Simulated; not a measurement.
Start from ZrN in the rock salt structure (space group Fm-3m, No. 225; a = 4.595 Å; relaxed with 0.1 eV smearing). Axes: x, y, z lie along the cube axes.

Calculations: plane-wave PAW DFT at the PBE level (unnamed code 420 eV), no SOC.

A first run, uniaxial strain ε_zz = −2.21 %, gives secant values C11 ≈ 600 GPa and C12 ≈ 110 GPa from its stress. A second run applies biaxial strain +1.87 %, plane normal [001], relaxed out of plane.

**Question.** What does linear elasticity predict for −ε⊥/ε∥ in the second run, and what does the run give?

**Answer.** Linear elasticity: 2 C12/C11 = 0.37. The run gives 0.40; any difference comes from nonlinear terms at these strains and numerical noise.

Stability against distortions was not tested. The final runs are not spin-polarised.
